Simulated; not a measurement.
Consider BaO in the rock salt structure (space group Fm-3m, No. 225; a = 5.5736 Å).

Now apply this change: a hydrostatic pressure of 50 GPa.

Levels (PAW): PBE (420 eV, without spin-orbit coupling); r2SCAN (500 eV, no spin-orbit coupling).

The geometry is relaxed with PBE.

PBE band gap: 0.35 eV
PBE electron mass: 1.2 mₑ along k, 0.34 mₑ across (at X)
PBE width of the top valence band: 3.50 eV

Question: What does r2SCAN give at this geometry for the band gap, electron mass and width of the top valence band?

Answer: The band gap grows by 0.32 eV (0.35 eV → 0.67 eV); the electron mass changes from 1.2 mₑ along k, 0.34 mₑ across (at X) to 1.2 mₑ along k, 0.33 mₑ across (at X); the width of the top valence band grows by 0.084 eV (3.50 eV → 3.59 eV).

Single points use the geometry relaxed with PBE. Their cutoffs differ, which shifts pressures a little. Load acts through the strain it causes; cell and atoms are relaxed under it. Masses are band curvatures over ±0.01 Å⁻¹ around the edge. Along k means along the line from Γ to the band edge. Whether these cells are dynamically stable was not tested. Competing high-pressure phases were not computed.
